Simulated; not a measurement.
Rock-salt CeN was calculated with revPBE (PAW).

Numerical settings: plane-wave cutoff 520 eV, spin-polarised with parallel moments, scalar-relativistic PAW data made under PBE.

Computed at the level's own relaxed cell.

### Question
Estimate the volume per atom and lattice constant a that the calculation returns.

### Answer

volume per atom: 16.39 Å³/atom
lattice constant a: 5.081 Å

Note: the magnetic order was assumed, not searched for or taken from measurement; the 4f shell is treated without U or exact exchange, so its levels and filling can be wrong; the moments ended far under their starting size, a low-moment state that need not be the lowest.

Spin–orbit coupling is not included.

Static lattice: no zero-point or thermal effects.

The result took around 5 core-minutes (rough).
